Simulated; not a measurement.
Base system: ZrO2 in the fluorite structure (space group Fm-3m, No. 225).

```
ZrO2
1.0
    0.00000     2.55794     2.55794
    2.55794     0.00000     2.55794
    2.55794     2.55794     0.00000
Zr O
1 2
Cartesian
  0.00000   0.00000   0.00000
  1.27897   1.27897   1.27897
  3.83691   3.83691   3.83691
```

The other end (x = 1) is HfO$_{2}$ in the fluorite structure (space group Fm-3m, No. 225): 11.04 Å³/atom, gap 3.75 eV; this end may not be an ambient phase.

The values are results of plane-wave PAW DFT at the PBE level (unnamed code 420 eV), spin-orbit coupling left out, not measurements.

Before the change:

* **Band gap**: 3.32 eV

Now apply this change: Hf replaces 75.0 % of the Zr, ordered in a cell of 12 atoms (starting symmetry Cmmm) and fully relaxed.

Tabulated Pauling electronegativity and covalent radius: Zr 1.33, 1.75 Å; Hf 1.30, 1.75 Å.

Starting cell:

```xyz
12
Lattice="0.0000 -2.5511 -2.5511 -5.1022 2.5511 -2.5511 5.1022 2.5511 -2.5511" Properties=species:S:1:pos:R:3 pbc="T T T"
Hf     0.0000     0.0000     0.0000
Zr    -2.5511     2.5511    -5.1022
Hf    -2.5511     0.0000    -2.5511
Hf     0.0000     2.5511    -2.5511
O     -3.8267     1.2756    -3.8267
O     -1.2756     3.8267    -3.8267
O     -1.2756     1.2756    -1.2756
O      1.2756     1.2756    -3.8267
O     -1.2756     1.2756    -3.8267
O      1.2756     3.8267    -3.8267
O      1.2756     1.2756    -1.2756
O      3.8267     1.2756    -3.8267
```

Predict the new band gap.

The band gap rises by 0.107 eV (3.32 eV → 3.42 eV).

How does this affect the mean first-shell distances?

The mean first-shell distances is Zr–O 2.214 Å (end compound 2.215 Å), Hf–O 2.208 Å (end compound 2.207 Å).

Estimate the effect on the gap character.

The gap character (in this cell's own zone, which can be folded) comes out as indirect, T → Γ.

What happens to the deviation of the volume from the linear?

The deviation of the volume from the linear (Vegard-type) interpolation comes out as 0.0 %.

These are small ordered cells, not random alloys; other orderings at the same x differ. Spin-orbit coupling, missing from the scalar runs, can matter with Hf. Whether these cells are dynamically stable was not tested. This is not the structure that ZrO2 has at room temperature and ambient pressure. This is not the structure that HfO2 has at room temperature and ambient pressure. k-point labels follow each cell's own Brillouin zone.
